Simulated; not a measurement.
Consider this model of amorphous Si24O49Mg. The frame is taken from the quench, at a set temperature of 300 K (mean kinetic temperature of the stretch 317 K), run with the CHGNet potential and a short-range wall. O atoms were pushed apart under 1.9 Å during the dynamics, to hinder bonds among them. The volume is set by the preparation, not predicted. It is a model cell: composition and starting density were chosen by hand, and all elements were melted together. The stretch lasted under a few ps.

```xyz
74
Lattice="10.3563 0.0000 0.0000 0.0000 10.3563 0.0000 0.0000 0.0000 10.3563" Properties=species:S:1:pos:R:3 pbc="T T T"
Si     0.8526     1.1204    10.2496
Si     8.0924     3.6062     2.8135
Si     7.0367     6.6221     3.5165
Si     3.3935     7.6697     6.3257
Si     4.5668    10.0274     1.9647
Si     4.2275     6.9333     9.1298
Si     1.7263     3.6935     9.2019
Si     3.6918     2.4721     2.8186
Si     4.2248     4.2872     0.2127
Si     8.3365    10.1485     9.5982
Si     1.6078     5.6967     3.5919
Si     8.2965     6.1625     6.2467
Si     3.3375     2.4048     5.1439
Si     4.0374     7.2090     3.3062
Si     8.6272     9.3739     4.1800
Si     3.3893     9.8742     9.5978
Si     7.4029     7.2187     9.0815
Si     0.3224     3.7104     1.4519
Si     9.0941     3.2562     5.7872
Si     1.5896     4.0546     6.4148
Si     7.3717     0.6370     6.6442
Si     4.3298     0.1737     6.8096
Si     7.3471     0.7306     2.0583
Si     0.4271     7.7426     5.1421
O      5.7883     7.2236     9.3139
O      3.2226     0.8710     5.7263
O      1.9960    10.3562     0.1014
O      7.7738     0.1822     8.1084
O      7.4660     5.1563     2.6495
O      7.5393     6.8899     7.4387
O      0.5341     2.1530     1.1795
O      5.7849     0.8498     6.7417
O      1.1399     2.1815     8.9948
O      2.9108     6.1421     2.7198
O      3.6902     0.4337     8.2927
O      0.9487     4.4536     0.0857
O      3.3496     3.5158     9.4000
O      3.7434     6.5804     7.5161
O      3.1417     3.4811     6.3086
O      8.6012     0.2117     2.9762
O      3.2776     8.2850     9.3803
O      8.5890     4.5929     6.5204
O      8.2328     2.0229     6.2819
O      3.8384     3.7157     1.7683
O      4.5220     9.9132     0.3228
O      8.2063     8.5668     9.5948
O      2.3306     2.4425     3.8498
O      9.9171     0.3095     9.7486
O      0.6011     7.0389     3.6920
O      7.5828     0.5684     0.4620
O      0.3251     3.0827     6.0364
O      3.7755     5.8081    10.2624
O      8.7709     3.5642     4.2099
O      7.7112     9.8851     5.5155
O     10.0928     9.1989     4.7568
O      3.8352     8.7821     2.7902
O      1.8497     8.0139     6.0395
O      0.8970     4.5794     2.7404
O      9.0314     3.7778     1.5094
O      5.5857     6.9071     2.8816
O      4.6817     2.5100     4.1690
O      3.8166     1.0091     2.2121
O      8.0236     8.0072     3.5131
O      5.7933     4.0179     0.0551
O      1.4244     4.6776     7.8764
O      8.1342     6.0251     9.7967
O      3.9782     7.0094     4.9160
O      1.6488     5.1946     5.1616
O      6.0785    10.1738     2.4818
O      4.3335     8.9524     6.6230
O      7.1045     2.3774     2.4045
O      7.1695     6.1914     5.0332
O      9.7493     6.8678     6.1344
Mg     7.4273     4.6487     0.4983
```

Level of theory: PBE, scalar-relativistic without spin-orbit coupling (plane waves to 420 eV, PAW). Sampling: the zone centre alone; Fermi-Dirac width 0.02 eV; no spin polarisation.

**Question.** What static pressure (without the ions' kinetic part) does the frame have on this sampling and cutoff?

**Answer.** 0.61 GPa

**Question.** List the forces that the calculation returns.

**Answer.** 
```tsv
atom	Fx	Fy	Fz
Si1	-0.60	0.59	-0.91
Si2	-1.70	0.89	0.69
Si3	1.28	-0.29	-0.78
Si4	1.11	-1.70	-0.41
Si5	-0.46	-2.37	-0.88
Si6	-2.05	0.29	-0.89
Si7	0.22	0.83	-0.29
Si8	-0.12	1.05	0.44
Si9	1.76	-1.61	0.09
Si10	1.41	1.21	-0.84
Si11	-0.79	0.79	1.07
Si12	-0.78	-0.17	0.81
Si13	0.87	-2.28	-0.38
Si14	0.06	1.03	0.08
Si15	-2.38	1.59	-0.18
Si16	-2.20	0.03	0.33
Si17	1.30	-1.53	-1.13
Si18	1.40	2.28	-1.03
Si19	-0.37	0.62	0.03
Si20	0.18	1.68	-2.24
Si21	1.37	0.86	-0.72
Si22	-2.04	1.47	-0.38
Si23	0.41	0.72	0.23
Si24	0.22	0.28	1.99
O25	-0.09	0.78	0.11
O26	1.64	-0.36	1.28
O27	1.08	0.30	-0.90
O28	0.63	0.12	1.48
O29	-0.79	1.08	0.16
O30	-0.54	1.15	1.17
O31	0.99	-2.11	0.29
O32	-0.64	0.48	-0.60
O33	0.06	-0.08	0.37
O34	0.95	0.88	0.66
O35	-0.13	-0.16	0.65
O36	-0.36	-0.59	0.86
O37	-0.86	-0.34	0.60
O38	0.36	0.33	1.12
O39	-0.94	-0.12	0.44
O40	0.02	-0.74	0.84
O41	-0.03	-1.27	-0.69
O42	-0.08	0.07	0.56
O43	-1.01	-1.56	0.37
O44	-0.64	-0.64	-0.13
O45	2.48	0.32	2.29
O46	-0.65	-0.60	0.23
O47	-0.17	0.73	-1.17
O48	-1.63	-0.73	0.03
O49	1.06	-0.79	-0.01
O50	-0.20	0.13	0.10
O51	0.74	-0.37	0.10
O52	0.05	1.94	-0.52
O53	1.10	-0.84	0.84
O54	0.47	-0.63	-1.53
O55	1.52	-0.65	0.53
O56	0.11	-0.34	-0.35
O57	-2.15	0.16	-0.77
O58	-1.66	-2.40	-2.13
O59	1.04	-0.08	-1.02
O60	0.20	-0.29	-0.21
O61	0.45	0.89	0.08
O62	-1.35	1.62	-0.05
O63	-0.78	-1.12	-0.65
O64	-1.39	-0.19	-0.13
O65	-0.07	-0.79	1.12
O66	-0.03	-0.61	0.94
O67	-0.20	0.49	0.28
O68	0.16	-0.19	0.27
O69	0.58	0.08	0.27
O70	0.28	-0.37	-0.46
O71	0.20	-0.89	-0.02
O72	0.34	-0.40	0.93
O73	1.17	1.19	-1.59
Mg74	0.60	1.24	-0.75
```
(forces in eV/Å)
